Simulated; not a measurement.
A constructed model of the (110) surface of bcc Mo, a layer of V in place of the second plane (bottom of the slab: a bare face, its two planes held)

The numbers are results of PBE (plane waves to 420 eV, PAW), not measurements.

Slab: 6 atoms, 11.2 Å thick at the start with caps and adatoms (thin: gaps and levels are the slab's own); k 14x14x1, smearing 0.1 eV, dipole-corrected; 2 atoms held, the rest relaxed; symmetry of the start imposed; spin-polarised, no spin-orbit, no U. The starting moment vanished. In PBE it is, or lies within 0.01 eV a 1x1 cell of, the lowest of the 2 structures of its composition computed so far; larger cells were not tried.

```yaml
work_function_of_the_top_face: 4.51 eV
energy_released_by_relaxation: 0.17 eV
magnetic_moment_of_the_cell: 0.00 μB
cost: roughly 11 core-minutes
```
